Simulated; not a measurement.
Input of the mobility step, r2SCAN, finite-displacement electron-phonon coupling, linearised Boltzmann equation, C (Fd-3m). Condition of this run: hydrostatic pressure 10 GPa (the target of the relaxation).

Input:
```
crystal:
  lattice:
    - [0.0, 1.7675278687, 1.7675278687]
    - [1.7675278687, 0.0, 1.7675278687]
    - [1.7675278687, 1.7675278687, 0.0]
  atoms:
    - { symbol: C, position: [0.0, 0.0, 0.0] }
    - { symbol: C, position: [0.25, 0.25, 0.25] }
kpoints:
  mp_grid: { grid: [8, 8, 8] }
hamiltonian:
  xc: r2scan
  pseudopotentials: { kind: paw }
scf:
  occupations: { method: fixed }
phonons:
  supercell: [4, 4, 4]
  carrier_mobility: { temperatures: [150, 200, 250, 300, 350, 400, 500, 600] }
```

An excerpt of its output:

```
--- Carrier mobility (electrons): potentials and phonons of a 4×4×4 supercell ---
  scattering by the run's harmonic phonons alone; scattering by impurities, by other carriers and their screening is left out, and so is spin–orbit coupling
  band edge at 18.1894 eV
  valley at (0.0000 0.3657 0.3657), 6 points alike, 0.00 meV above the edge
  a displaced site's charge and quadrupole, each over the dielectric constant: up to 0.000 e and 0.233 e·Å; the charges' sum missed by 0.137 e
  the run chose the mesh 134×134×134 (1.6 steps from a valley's bottom to the thermal energy of 150 K, as the couplings on a denser one leave too little of the memory); type phonons.carrier_mobility.mesh for another
  mobility, cm²/(V·s), of a tensor a third of its trace; what the velocities' spread within the cells of the mesh adds; mean energy transported, in kT; Lorenz number, in (k/e)²:
           mesh  steps/k_T     T (K)         cm⁻³     solution         MRTA        SERTA  in cells    energy    Lorenz
    134×134×134       1.57    150.00          few     5.7856e3     5.7624e3     5.5953e3    6.90 %     1.967     1.915
    134×134×134       1.81    200.00          few     3.6307e3     3.6180e3     3.5129e3    5.20 %     1.964     1.859
    134×134×134       2.02    250.00          few     2.4819e3     2.4735e3     2.4040e3    4.17 %     1.948     1.744
    134×134×134       2.21    300.00          few     1.7639e3     1.7577e3     1.7115e3    3.46 %     1.923     1.594
    134×134×134       2.39    350.00          few     1.2812e3     1.2765e3     1.2460e3    2.95 %     1.889     1.441
    134×134×134       2.56    400.00          few     9.4786e2     9.4427e2     9.2406e2    2.58 %     1.851     1.311
    134×134×134       2.86    500.00          few     5.4924e2     5.4713e2     5.3798e2    2.09 %     1.772     1.140
    134×134×134       3.13    600.00          few     3.4384e2     3.4260e2     3.3811e2    1.78 %     1.706     1.078
       67×67×67       0.78    150.00          few     6.1666e3     6.1369e3     6.0904e3   27.33 %     1.889     1.905
       67×67×67       0.90    200.00          few     3.7784e3     3.7628e3     3.7253e3   20.99 %     1.912     1.866
       67×67×67       1.01    250.00          few     2.5474e3     2.5374e3     2.5086e3   16.89 %     1.913     1.753
       67×67×67       1.11    300.00          few     1.7940e3     1.7870e3     1.7658e3   14.00 %     1.900     1.602
       67×67×67       1.20    350.00          few     1.2953e3     1.2902e3     1.2752e3   11.91 %     1.875     1.447
       67×67×67       1.28    400.00          few     9.5456e2     9.5075e2     9.4029e2   10.37 %     1.842     1.314
       67×67×67       1.43    500.00          few     5.5087e2     5.4869e2     5.4373e2    8.34 %     1.768     1.141
       67×67×67       1.57    600.00          few     3.4424e2     3.4297e2     3.4050e2    7.09 %     1.704     1.078
  SERTA leaves out what is scattered into a state
  not converged in the mesh: from the mesh of half the divisions the mobility moves by up to 6.59 %; 6.9 % of it stand in the velocities' spread within the cells; MRTA moves by up to 6.50 %
  the changes of the potential over all sites missed a rigid shift's by 0.01 % (the site terms' by 0.24 %, the kinetic term's by 0.10 %)
  the long waves of the potentials, up to 0.770 1/Å, are read off 3 elongated supercells
  the phonons are corrected at the wavevectors of the elongated supercells: the repeat alone misses a frequency there by up to 2.95 %, and what leaves one of them out by up to 1.70 %
```

Scattering by harmonic phonons alone: no impurities, screening or carrier-carrier scattering, bands fixed at 0 K. From a coarser fine mesh the values given move by up to 7 %. The mesh was bound by memory.
